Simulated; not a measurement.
The parent structure is PbI₂ in the CdI2 type structure (space group P-3m1, No. 164; a = 4.560 Å, c = 7.056 Å). Axes: x lies along a and z along c of the hexagonal cell.

Level of theory: plane-wave PAW DFT at the r2SCAN+rVV10 level (unnamed code 500 eV), no spin-orbit coupling, earlier PAW set.

Strains are applied to the cell and any free atomic positions relax.

One change was made to it. Results:

| quantity | base | after |
|---|---|---|
| energy relative to the base (free energy F) | 0 meV/atom | +0.8 meV/atom |
| pressure (mean of the normal stresses, compression positive) | 0.00 GPa | 0.31 GPa |
| gap character | direct at A | direct at A |

### Question
Name the change that was made.
A) isotropic strain −0.68 %
B) isotropic strain −5.83 %
C) tensor shear ε_xz = −1.19 %
D) isotropic strain +4.78 %
E) strain tensor (xx, yy, zz, yz, xz, xy) = (−0.22, +2.06, −0.76, −0.78, +1.60, −1.66) %

### Answer
A, isotropic strain −0.68 %. For comparison, the pressure in the other runs: isotropic strain −5.83 % gives 4.84 GPa; tensor shear ε_xz = −1.19 % gives 0.03 GPa; strain tensor (xx, yy, zz, yz, xz, xy) = (−0.22, +2.06, −0.76, −0.78, +1.60, −1.66) % gives -0.12 GPa; isotropic strain +4.78 % gives -1.22 GPa.

Spin-orbit coupling, missing from the scalar runs, can matter with I and Pb. No phonon test of stability was made. Labels are those of the standard path for the cell's own space group.
